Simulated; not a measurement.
# Convergence study of the plane-wave cutoff for YFe₂ (cubic Laves phase, lowered to R3m by one displaced atom; 6 atoms in the cell)

```yaml
crystal:
  lattice:
    - [0.00000, 3.68561, 3.68561]
    - [3.68561, 0.00000, 3.68561]
    - [3.68561, 3.68561, 0.00000]
  atoms:
    - { symbol: Y, position: [0.25392, 0.25392, 0.25392], spin: 1.0 }
    - { symbol: Y, position: [0.00000, 0.00000, 0.00000], spin: 1.0 }
    - { symbol: Fe, position: [0.62500, 0.62500, 0.62500], spin: 4.0 }
    - { symbol: Fe, position: [0.12500, 0.62500, 0.62500], spin: 4.0 }
    - { symbol: Fe, position: [0.62500, 0.62500, 0.12500], spin: 4.0 }
    - { symbol: Fe, position: [0.62500, 0.12500, 0.62500], spin: 4.0 }
```
(The spins are starting values, not results.)

Method of the run: PBEsol, default PAW files made with PBE (plane waves).

Base settings: basis.ecutwfc = 420 eV; kpoints.mp_grid.grid = 3 3 3; hamiltonian.xc = pbesol; hamiltonian.pseudopotentials = {kind: paw} (the program's default PAW files); magnetization.spin_polarized = true; scf.occupations.method = gaussian; scf.occupations.width = 0.1 eV.

The second cell is the first with its lattice scaled by 0.98.

The mesh stays at the base's, so the ladder's end is converged at best in this setting alone.

The first pressure column holds the program's estimate of the finite-basis (Pulay) stress, which hides part of the cutoff error; the other is without it.

Only quantities that move along the ladder and can be compared are tabulated.

The magnetic state is not the same in all runs (site moments differ, or a search went on to a lower state), so steps between rows are not convergence errors alone.

The count of work is k-points × plane waves × bands × iterations; it is no time. 

The starting cell comes from a database of computed structures (which also holds hypothetical and non-ambient phases and stackings), without a prior relaxation at this level. Its lattice was rescaled by up to half a per cent. One atom was moved a little off its site on purpose. The magnetic order is the one reached from the typed start; others were not searched systematically. The program warned that a starting moment was not kept. In the base run, with a pressure of about -10 GPa the cell is away from its equilibrium volume at this level. Without a gap this mesh is coarse (it stands for a supercell whose shortest vector is 16 Å).

Steps (basis.ecutwfc): 145 eV; 170 eV; 190 eV; 210 eV; 230 eV; 250 eV; 295 eV; 335 eV; 380 eV; 420 eV; 460 eV; 505 eV; 565 eV; 630 eV; 735 eV; 840 eV; 1010 eV.

Task: What is the coarsest basis.ecutwfc that holds the forces within 0.01 eV/Å of the last step, with all finer ones?

Result: 250 eV, at 0.11 of the last step's count of work; the step before is off by 0.020 eV/Å.

Task: What is the coarsest basis.ecutwfc that holds the pressure (with the Pulay estimate) within 0.05 GPa of the last step, with all finer ones?

Result: 380 eV, at 0.21 of the last step's count of work; the step before is off by 0.22 GPa.

Task: What is the coarsest basis.ecutwfc that holds the free energy within 1 meV/atom of the last step, with all finer ones?

Result: 505 eV, at 0.36 of the last step's count of work; the step before is off by 1.4 meV/atom.

```tsv
basis.ecutwfc	free energy less the last step's (meV/atom)	energy of the compressed cell less the first (meV/atom)	pressure (GPa)	pressure without the Pulay estimate (GPa)	largest difference of a force vector from the last step's (eV/Å)	count of work / last
145 eV	63966.80	-102.93	-216.85	-2014.04	0.428	0.063
170 eV	29040.09	1124.52	-9.58	-1049.16	0.362	0.086
190 eV	14763.37	528.96	-4.07	-596.01	0.123	0.093
210 eV	7829.12	152.01	0.87	-354.19	0.092	0.10
230 eV	3763.31	208.26	-2.67	-194.99	0.020	0.11
250 eV	1866.53	-44.29	-1.34	-112.63	0.005	0.11
295 eV	339.09	-57.90	-8.32	-35.38	0.006	0.14
335 eV	55.76	-46.52	-9.47	-15.43	0.000	0.19
380 eV	5.09	-41.85	-9.67	-10.23	0.000	0.21
420 eV	1.85	-42.25	-9.68	-9.72	0.000	0.26
460 eV	1.36	-42.26	-9.68	-9.73	0.000	0.28
505 eV	0.76	-42.25	-9.68	-9.71	0.000	0.36
565 eV	0.42	-42.25	-9.68	-9.69	0.000	0.42
630 eV	0.30	-42.26	-9.68	-9.69	0.000	0.49
735 eV	0.10	-42.25	-9.68	-9.69	0.000	0.62
840 eV	0.06	-42.26	-9.68	-9.68	0.000	0.75
1010 eV	0.00	-42.26	-9.68	-9.68	0.000	1.0
```

The energy difference between the two cells stays within 1 meV/atom of the last step's from 380 eV on, the total only from 505 eV on: much of the error is common to both cells and cancels.

At the lowest cutoff the pressure without the Pulay estimate lies 2000 GPa under the last step's, the usual sign of Pulay stress in an incomplete plane-wave basis.

Keys are those of the program.
